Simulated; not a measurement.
Here is the system:

```
CELL_PARAMETERS angstrom
      0.01390     2.43806     2.43806
      2.43806     0.01390     2.43806
      2.45196     2.45196     0.00000
ATOMIC_POSITIONS crystal
  Be 0.00058 0.00058 0.99942
  S  0.24942 0.24942 0.25058
```

No spin polarisation.

All numbers come from PBE, no spin-orbit coupling. Settings: 12×12×12 k-points, 0.05 eV Fermi–Dirac smearing.

### Question
What is the computed pressure (mean of the normal stresses, compression positive)?

### Answer
0.01 GPa.

### Question
Predict the smallest direct gap.

### Answer
5.52 eV.

### Question
What space group does the calculation give?

### Answer
Imm2 (No. 44).

### Question
Predict the gap character.

### Answer
Indirect, Γ → X.

The cells carry an imposed strain or load. No phonon test of stability was made. The cell was made from BeS in the zinc blende structure (space group F-43m, No. 216) by this change: tensor shear ε_xy = +0.57 %.
